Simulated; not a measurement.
An input for the program (LDA) and the part of its output that reports the quasi-harmonic study. Lengths are of the primitive cell. Dynamical quadrupoles are not included, which affects long acoustic waves in this non-centrosymmetric crystal.

Input:
```yaml
crystal:
  lattice:
    - [0.0, 2.7166366667, 2.7166366667]
    - [2.7166366667, 0.0, 2.7166366667]
    - [2.7166366667, 2.7166366667, 0.0]
  atoms:
    - { symbol: P, position: [0.25, 0.25, 0.25] }
    - { symbol: Al, position: [0.0, 0.0, 0.0] }
kpoints:
  mp_grid: { grid: [10, 10, 10] }
hamiltonian:
  xc: lda
  pseudopotentials: { kind: paw }
scf:
  occupations: { method: fixed }
phonons:
  method: dfpt
  qmesh: [5, 5, 5]
  temperatures: { t_max: 1000, t_step: 25 }
  thermal_expansion: {}
checkpoint:
  write: run
```

```
--- Thermal expansion: 10 cells in 3 rounds, 0 GPa ---
  no lower state was reached at cell 4
  without vibrations: a 3.84224, b 3.84224, c 3.84224 Å, V 40.1086 Å³, B 90.05 GPa
  at 0 K: a 3.84857, b 3.84857, c 3.84857 Å, V 40.3072 Å³, B 88.58 GPa
  zero-point expansion: a +0.165, b +0.165, c +0.165, V +0.495 %
      T/K        a/Å        b/Å        c/Å       V/Å³ | expansion of a, b, c, V (1e-6/K)   | that of V in the mean from 25 °C | C_P, C_V (J/mol K of the cell) | B_T, B_S (GPa)
     0.00    3.84857    3.84857    3.84857    40.3072 |    0.00    0.00    0.00    0.00 |    2.48 |     0.000     0.000 |    88.58    88.58
   100.00    3.84838    3.84838    3.84838    40.3014 |   -0.61   -0.61   -0.61   -1.82 |    4.46 |    16.907    16.906 |    88.40    88.41
   200.00    3.84860    3.84860    3.84860    40.3081 |    1.68    1.68    1.68    5.05 |    7.31 |    33.603    33.592 |    87.72    87.74
   298.15    3.84952    3.84952    3.84952    40.3370 |    3.03    3.03    3.03    9.09 |       - |    41.148    41.096 |    86.84    86.95
   375.00    3.85051    3.85051    3.85051    40.3681 |    3.61    3.61    3.61   10.82 |   10.03 |    44.084    43.992 |    86.11    86.29
   475.00    3.85199    3.85199    3.85199    40.4148 |    4.06    4.06    4.06   12.18 |   10.90 |    46.216    46.070 |    85.15    85.42
   575.00    3.85361    3.85361    3.85361    40.4659 |    4.36    4.36    4.36   13.07 |   11.54 |    47.433    47.231 |    84.17    84.53
   675.00    3.85534    3.85534    3.85534    40.5202 |    4.57    4.57    4.57   13.72 |   12.05 |    48.198    47.940 |    83.20    83.64
   775.00    3.85713    3.85713    3.85713    40.5769 |    4.74    4.74    4.74   14.23 |   12.47 |    48.717    48.402 |    82.22    82.76
   875.00    3.85899    3.85899    3.85899    40.6356 |    4.89    4.89    4.89   14.68 |   12.83 |    49.093    48.718 |    81.25    81.88
   975.00    3.86091    3.86091    3.86091    40.6962 |    5.03    5.03    5.03   15.08 |   13.16 |    49.381    48.945 |    80.29    81.00
  1000.00    3.86140    3.86140    3.86140    40.7116 |    5.06    5.06    5.06   15.18 |   13.23 |    49.443    48.991 |    80.04    80.78
  the static fit leaves 0.000 meV an atom of the energies and, of the stresses, 0.000 GPa of each cell's largest along a strain (root mean squares over the cells), whose Pulay part it has at -0.008 GPa
  vibrations' free energy: its fit passes through its cells
  the electrons' free energy at temperature is not in it: every band gap is over 1.03 eV
  free energies summed between the sampled wave vectors
  estimated error of the fitted expansion in any direction: up to 0.032e-6/K, at 1000 K, with few degrees of freedom (an estimate, not a bound: it was exceeded on models of known expansion)
  by sums over the sampled wave vectors an expansion of the volume parts by up to 0.28e-6/K
  by a static energy of one degree less an expansion of the volume parts by up to 0.00e-6/K
  band gaps on the cells' k-points are 1.361 to 1.479 eV
```

Warnings of the run: phonon_interpolation_lacks_quadrupole_term, thermal_expansion_settings.

Cost: about 50 core-minutes (a rough figure).

No phase change or melting is allowed for: the numbers belong to this structure as given.

The program is a first-principles code.
